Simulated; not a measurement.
Take CuI in the zinc blende structure (space group F-43m, No. 216; a = 6.079 Å) as the base.

(Cell as relaxed with PBE.)

Levels (PAW): PBE (420 eV, without spin-orbit coupling); r2SCAN (500 eV, no SOC).

Each level relaxes its own structure.

```json
[
 {"base": "volume per atom", "PBE": "28.09 Å³", "r2SCAN": "27.31 Å³"},
 {"base": "lattice parameter a", "PBE": "607.9 pm", "r2SCAN": "602.3 pm"},
 {"base": "band gap", "PBE": "1.10 eV", "r2SCAN": "1.67 eV"}
]
```

Now apply this change: every Cu is replaced by Ag, then cell and atoms are relaxed.

| quantity | PBE | r2SCAN |
|---|---|---|
| band gap | 1.34 eV | 1.82 eV |
| volume per atom | 36.40 Å³ | 35.55 Å³ |
| hole mass (degenerate bands, along [100]) | 0.22, 0.79, 0.79 mₑ (at Γ) | 0.26, 0.76, 0.76 mₑ (at Γ) |
| electron mass | 0.18 mₑ (at Γ) | 0.20 mₑ (at Γ) |
| shift of the gap caused by the change | +0.24 eV | +0.15 eV |

PBE's band gap lies 0.48 eV below r2SCAN's; PBE's volume per atom lies 0.85 Å³ above r2SCAN's (2.4 %); PBE's shift of the gap caused by the change lies 0.09 eV above r2SCAN's. Neither level is exact; r2SCAN is the comparison here, not a measurement.

Spin-orbit coupling, missing from the scalar runs, can matter with I. Masses are band curvatures over ±0.01 Å⁻¹ around the edge. Whether these cells are dynamically stable was not tested. All final runs are without spin polarisation.
